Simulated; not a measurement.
Start of a relaxation of zinc blende InN, (001) cell, strained to GaN -1.0% (InN held in this type, which need not be the stable form; held in plane at the lattice of GaN strained by -1 %):

```
CELL_PARAMETERS angstrom
      3.18417     0.00000     0.00000
      0.00000     3.18417     0.00000
      0.00000     0.00000     5.43009
ATOMIC_POSITIONS crystal
  In 0.00000 0.00000 0.00000
  N  0.50000 0.00000 0.25000
  In 0.50000 0.50000 0.50000
  N  0.00000 0.50000 0.75000
```

The numbers are results of PBE (plane waves to 420 eV, PAW), not measurements. Spin–orbit coupling is left out. Its k-point mesh 10×10×6, Fermi–Dirac width 0.01 eV.

Held fixed: cell quantities a, b, angles; free forces relaxed under 0.01 eV/Å.

**Question.** What does it relax into, and how much energy is released?

**Answer.** The energy falls by 0.100 eV, and the end has space group I-4m2, which the start had and the run cannot lower.

```
CELL_PARAMETERS angstrom
      3.18417     0.00000     0.00000
      0.00000     3.18417     0.00000
      0.00000     0.00000     5.65592
ATOMIC_POSITIONS crystal
  In 0.00000 0.00000 0.00000
  N  0.50000 0.00000 0.25000
  In 0.50000 0.50000 0.50000
  N  0.00000 0.50000 0.75000
```
